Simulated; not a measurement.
Subject: the energy of the reaction as written. Reaction: 1/2 cell B → cell A + S (Fddd). A negative value means that the right-hand side lies lower.

Cell A: a layer of TiS2 (CdI2 type, P-3m1), 3 atoms, hexagonal cell of 3.36 Å (9.8 Å²), symmetry P-3m1 within 0.02 Å, 2.9 Å thick under 16 Å of vacuum, in-plane vectors held at the crystal's; planes from bottom to top: S | Ti | S; all atoms within 0.5 Å of the crystal's sites, in a cell too small to show a reconstruction; spin state with PBE: run without spin, k-point mesh 10×10×1.
```xyz
3
Lattice="3.3589 0.0000 0.0000 -1.6795 2.9089 0.0000 0.0000 0.0000 18.7534" Properties=species:S:1:pos:R:3 pbc="T T T"
S      0.0000     1.9393     7.9398
Ti     0.0000     0.0000     9.3767
S      1.6795     0.9696    10.8136
```

Cell B: a slab of TiS3 (P2₁/m) cut along (001), 8 atoms, rectangular cell of 4.90 × 3.37 Å (16.5 Å²), symmetry Pmmn within 0.02 Å, 5.7 Å thick under 16 Å of vacuum, in-plane vectors held at the crystal's; planes from bottom to top: S2 | Ti | S × 2 | Ti | S2; all atoms within 0.5 Å of the crystal's sites, in a cell too small to show a reconstruction; the host is a cell whose start was taken from, or built on, an entry of a structure database, and that this text hasn't matched to a measured one; spin state with PBE: run without spin, k-point mesh 6×9×1.
```yaml
crystal:
  lattice:
    - [4.90344, 0.00000, 0.00000]
    - [0.00000, 3.37245, 0.00000]
    - [0.00000, 0.00000, 21.63415]
  atoms:
    - { symbol: Ti, position: [0.01275, 0.00000, 0.43818] }
    - { symbol: S, position: [0.22239, 0.50000, 0.36892] }
    - { symbol: S, position: [0.51277, 0.00000, 0.47957] }
    - { symbol: S, position: [0.80378, 0.50000, 0.36876] }
    - { symbol: Ti, position: [0.51291, 0.50000, 0.56182] }
    - { symbol: S, position: [0.30328, 0.00000, 0.63108] }
    - { symbol: S, position: [0.01289, 0.50000, 0.52043] }
    - { symbol: S, position: [0.72188, 0.00000, 0.63124] }
```

Reference: S (Fddd), 32 atoms in the cell, k-point mesh 4×4×4 on the run's own vectors. Conventional cell: a = 10.325 Å, b = 12.697 Å, c = 24.379 Å, α = β = γ = 90.00°.

All numbers come from an electronic-structure code, plane waves with PAW, its PAW set soft_1, cutoff 420 eV. The structures are at rest with PBE+D3(BJ), within the held lattices; other levels are single points on them. HSE06 runs on coarser k-point meshes, mended by the PBE difference between the two meshes. Neutral cells; Fermi-Dirac smearing of at most 0.05 eV in the solids, energies taken to zero width. The lattices are those relaxed with PBE+D3(BJ), so at other levels the solids can be strained, which adds to the spread. Larger cells are relaxed from a start prepared with the learned potential CHGNet, on a coarser mesh till forces fall under 0.03 eV/Å, which some starts already meet. A dispersion term (D3(BJ), or D4 for r2SCAN) was computed beside these levels and is taken off wherever the name lacks it. Static lattices, no vibrational contributions. No structure search was made; lower ones may exist. No correction for cell size. The cells' k-point meshes differ in density, so the last digit is unsettled.

**Question.** Give the value at the level PBE+D3(BJ).

**Answer.** 0.28 eV, for 1/2 cell B → cell A + S (Fddd).

**Question.** How does the value move with the functional?

**Answer.** 
```json
[
 {"Method": "PBE", "value (eV)": "0.05", "less PBE+D3(BJ)": "-0.23"},
 {"Method": "HSE06", "value (eV)": "0.04", "less PBE+D3(BJ)": "-0.24"}
]
```

The levels shown span 0.24 eV, from HSE06 (0.04) to PBE+D3(BJ) (0.28).
